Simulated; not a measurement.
## Dielectric-response calculation of ZnTe (F-43m, 2 atoms in the cell) at several settings

```
CELL_PARAMETERS angstrom
      0.00000     3.08464     3.08464
      3.08464     0.00000     3.08464
      3.08464     3.08464     0.00000
ATOMIC_POSITIONS crystal
  Zn 0.50000 0.50000 0.50000
  Te 0.25000 0.25000 0.25000
```

Base: PBE, harder PAW files (source: dft). Its settings: basis.ecutwfc = 660 eV; kpoints.mp_grid.grid = 9 9 9; hamiltonian.xc = pbe; hamiltonian.pseudopotentials = {kind: paw, source: dft}; scf.occupations.method = fixed. Starting volume 29.35 Å³ per atom.

Each line gives the change from the base single point and the result:

- kpoints.mp_grid.grid: 9 9 9 → 14 14 14; dielectric: default → true: ε∞ (xx, yy, zz) 9.04, 9.04, 9.04; Born charges (mean of the diagonal, e) Zn 2.09, Te -2.09.
- kpoints.mp_grid.grid: 9 9 9 → 8 8 8; dielectric: default → true: ε∞ (xx, yy, zz) 9.04, 9.04, 9.04; Born charges (mean of the diagonal, e) Zn 2.09, Te -2.09.
- kpoints.mp_grid.grid: 9 9 9 → 6 6 6; dielectric: default → true: ε∞ (xx, yy, zz) 9.04, 9.04, 9.04; Born charges (mean of the diagonal, e) Zn 2.09, Te -2.09.

The starting cell comes from a database of computed structures (which also holds hypothetical and non-ambient phases and stackings), without a prior relaxation at this level. Its lattice was rescaled by a random factor within 2.5 % of one.

The response belongs to this unrelaxed cell, with the ions clamped. It is not summed on the listed mesh itself: that mesh spans a basis, inside which the response is solved on a separate, transformed mesh (10×10×10 k-points in the 8 8 8 run, with an estimated error of 0.025 in ε∞). The equal values therefore don't show that a plain 6 6 6 mesh would converge ε∞.

Keys are those of the program.
